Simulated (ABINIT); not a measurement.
**One base run on BaS₂ (C2/c, 6 atoms in the cell) and variants with one or more settings moved**

```yaml
crystal:
  lattice:
    - [4.64950, -2.36800, 0.00000]
    - [4.64950, 2.36800, 0.00000]
    - [-4.27315, 0.00000, 7.91292]
  atoms:
    - { symbol: Ba, position: [0.85540, 0.14460, 0.25000] }
    - { symbol: Ba, position: [0.14460, 0.85540, 0.75000] }
    - { symbol: S, position: [0.80580, 0.51480, 0.02060] }
    - { symbol: S, position: [0.48520, 0.19420, 0.47940] }
    - { symbol: S, position: [0.19420, 0.48520, 0.97940] }
    - { symbol: S, position: [0.51480, 0.80580, 0.52060] }
```

Base run A: PBEsol, norm-conserving pseudopotentials (PseudoDojo nc-sr-04 PBEsol standard) in ABINIT, self-consistent single point.

Its settings: pseudos = [Ba.upf, S.upf]; ecut = 28 Ha; occopt = 3; tsmear = 0.00367493 Ha; ngkpt = 4 4 2; nshiftk = 1; shiftk = 0 0 0; potentials = PseudoDojo nc-sr-04 PBEsol standard; nband = 29; kptopt = 1; nstep = 80; tolvrs = 1e-11.

The starting cell comes from a database of published, mostly measured structures (it also holds non-ambient and calculated ones), without a prior relaxation at this level.

ΔF is the free energy per atom less that of run A. A dash stands where there is no value to compare (another energy zero or no entropy term, no result, no spin, no clean gap, or a mesh too coarse for one). Absolute energies have different zeros for different potentials, functionals, Hubbard and dispersion terms and are not compared across them.

Run B samples the zone with a single k-point, far too few for so small a cell.

Run A gave: pressure (GPa) -1.01; largest force (eV/Å) 0.065; k-points 14.

Runs:
- B: ngkpt: 4 4 2 → 1 1 1
- C: ecut: 28 Ha → 25 Ha
- D: shiftk: 0 0 0 → 0 0 0.5
- E: nband: 29 → 24
- F: lattice scaled by 0.97; ecut: 28 Ha → 17 Ha
- G: potentials: PseudoDojo nc-sr-04 PBEsol standard → PseudoDojo nc-fr-04 PBEsol standard
- H: diemac: default → 30
- I: potentials: PseudoDojo nc-sr-04 PBEsol standard → PseudoDojo nc-sr-05 PBE standard; ixc: default → -120135 [AM05]
- J: nline: default → 12
- K: pseudos: [Ba.upf, S.upf] → [Ba.GGA_PBE-JTH.xml, S.GGA_PBE-JTH.xml]; ecut: 28 Ha → 21 Ha; potentials: PseudoDojo nc-sr-04 PBEsol standard → JTH v2.0 PBE PAW; pawecutdg: default → 42 Ha; pawxcdev: default → 0; ixc: default → -116133 [PBEsol]

Question: What does run D change against A?

Answer: The free energy is nearly the same (within 1 meV/atom), the pressure stays at -1.01 GPa, the largest force hardly changes (0.065 to 0.066 eV/Å) and the gap on the mesh goes from 1.485 to 1.545 eV.

Question: What does run F change against A?

Answer: The free energy goes up by 44.5 meV/atom, the pressure goes from -1.01 to 3.04 GPa, the largest force goes from 0.065 to 0.744 eV/Å and the gap on the mesh goes from 1.485 to 1.613 eV.

Question: What does run K change against A?

Answer: The pressure goes from -1.01 to -0.53 GPa, the largest force goes from 0.065 to 0.060 eV/Å and the gap on the mesh goes from 1.485 to 1.470 eV.

```
run  ΔF (meV/atom)  pressure (GPa)  largest force (eV/Å)  k-points
---  -------------  --------------  --------------------  --------
A             0.00           -1.01                 0.065        14
B           -309.1           -3.99                 0.698         1
C             0.23           -1.02                 0.065        14
D            -0.02           -1.01                 0.066        10
E             0.00           -1.01                 0.065        14
F             44.5            3.04                 0.744        14
G                –           -0.98                 0.065        14
H             0.00           -1.01                 0.065        14
I                –           -0.23                 0.121        14
J             0.00           -1.01                 0.065        14
K                –           -0.53                 0.060        14
```
